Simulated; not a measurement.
A 48-atom cell of I on the S site in monolayer 1H MoS2, charge 0, off equilibrium (a step of a relaxation). Computed with PBE, PAW (plane waves to 420 eV). 3×3×1 Γ-centred k-points, spin-polarised from a moment of 1 μB. The relaxation began from host sites, with small random moves.

```
48
Lattice="12.739 0.000 0.000 -6.369 11.032 0.000 0.000 0.000 20.000" Properties=species:S:1:pos:R:3 pbc="T T T"
Mo    -0.053     1.876     9.992
I      1.598     0.932    11.962
S      1.584     0.917     8.468
Mo    -1.595     4.605     9.993
S     -0.008     3.714    11.557
S     -0.004     3.686     8.428
Mo    -3.187     7.349     9.989
S     -1.595     6.438    11.559
S     -1.590     6.439     8.430
Mo    -4.792    10.042     9.969
S     -3.170     9.168    11.545
S     -3.179     9.185     8.423
Mo     3.244     1.871     9.974
S      4.815     0.924    11.540
S      4.792     0.919     8.421
Mo     1.599     4.590     9.997
S      3.220     3.698    11.552
S      3.195     3.685     8.419
Mo     0.007     7.356     9.997
S      1.598     6.432    11.559
S      1.597     6.432     8.437
Mo    -1.584    10.115     9.988
S      0.001     9.194    11.555
S      0.004     9.188     8.430
Mo     6.380     1.848     9.986
S      7.961     0.918    11.556
S      7.968     0.919     8.430
Mo     4.790     4.600     9.986
S      6.380     3.683    11.556
S      6.381     3.683     8.425
Mo     3.183     7.358     9.995
S      4.783     6.436    11.554
S      4.779     6.440     8.428
Mo     1.593    10.104     9.994
S      3.184     9.192    11.558
S      3.184     9.192     8.432
Mo     9.549     1.845     9.997
S     11.108     0.917    11.564
S     11.134     0.925     8.433
Mo     7.965     4.602     9.994
S      9.552     3.684    11.559
S      9.552     3.680     8.433
Mo     6.374     7.352     9.989
S      7.963     6.434    11.557
S      7.964     6.433     8.424
Mo     4.773    10.114     9.995
S      6.357     9.171    11.549
S      6.356     9.183     8.417
```

### Question
Which atoms (counted from 1) feel the largest forces, and how much energy is released by the end of this relaxation?

### Answer

| atom | Fx | Fy | Fz | size (eV/Å) |
|---|---|---|---|---|
| I2 | -0.07 | 0.04 | 1.01 | 1.01 |
| S3 | 0.05 | 0.00 | 0.30 | 0.30 |
| Mo10 | 0.10 | 0.00 | -0.24 | 0.26 |
| Mo13 | -0.05 | 0.15 | -0.11 | 0.19 |
Relaxation lowers the energy by 0.15 eV.
